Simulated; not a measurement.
Take AlN in the zinc blende structure (space group F-43m, No. 216; a = 4.403 Å) as the base.

The other end (x = 1) is GaN in the zinc blende structure (space group F-43m, No. 216): 11.76 Å³/atom, gap 1.54 eV; this end may not be an ambient phase.

Computed with DFT with PBE, PAW potentials and a 420 eV plane-wave cutoff, no SOC.

For the base:

| Quantity | Result |
|---|---|
| Band gap | 3.31 eV |
| Electron mass | 0.53 mₑ along k, 0.33 mₑ across (at X) |
| Valence-band top at Γ | 0.00, 0.00, 0.00 eV |
| Volume per atom | 10.67 Å³ |

The change: a fraction x = 0.333 of the Al sites is given to Ga, ordered in a cell of 6 atoms (starting symmetry P3m1) and fully relaxed.

Tabulated Pauling electronegativity and covalent radius: Al 1.61, 1.21 Å; Ga 1.81, 1.22 Å.

Starting cell:

```yaml
crystal:
  lattice:
    - [-2.22635, 0.00000, -2.22635]
    - [2.22635, -2.22635, 0.00000]
    - [-4.45270, -4.45270, 4.45270]
  atoms:
    - { symbol: N, position: [0.00000, 0.00000, 0.75000] }
    - { symbol: N, position: [0.33333, 0.66667, 0.41667] }
    - { symbol: N, position: [0.66667, 0.33333, 0.08333] }
    - { symbol: Al, position: [0.00000, 0.00000, 0.00000] }
    - { symbol: Al, position: [0.33333, 0.66667, 0.66667] }
    - { symbol: Ga, position: [0.66667, 0.33333, 0.33333] }
```

Question: Estimate the effect on the band gap.

Answer: The band gap shrinks by 0.497 eV to 2.82 eV.

Question: Predict the new gap character.

Answer: The gap character (in this cell's own zone, which can be folded) is direct at Γ.

Question: How does this affect the electron mass?

Answer: The electron mass changes from 0.53 mₑ along k, 0.33 mₑ across (at X) to 0.25 mₑ along c, 0.23 mₑ across (at Γ).

Question: What does the calculation give for the valence-band top at Γ after the change?

Answer: The valence-band top at Γ (three highest levels, from the VBM) becomes 0.00, 0.00, -0.24 eV (base: 0.00, 0.00, 0.00 eV).

Question: What does the calculation give for the volume per atom after the change?

Answer: The volume per atom goes up by 0.36 Å³, from 10.67 Å³ to 11.03 Å³.

Each cell is one ordered arrangement of few atoms, which overstates ordering effects compared with a random alloy. Effective masses come from finite differences of ±0.01 Å⁻¹. Along k means along the line from Γ to the band edge. Whether these cells are dynamically stable was not tested. This is not the structure that AlN has at room temperature and ambient pressure. This is not the structure that GaN has at room temperature and ambient pressure. Labels are those of the standard path for the cell's own space group.
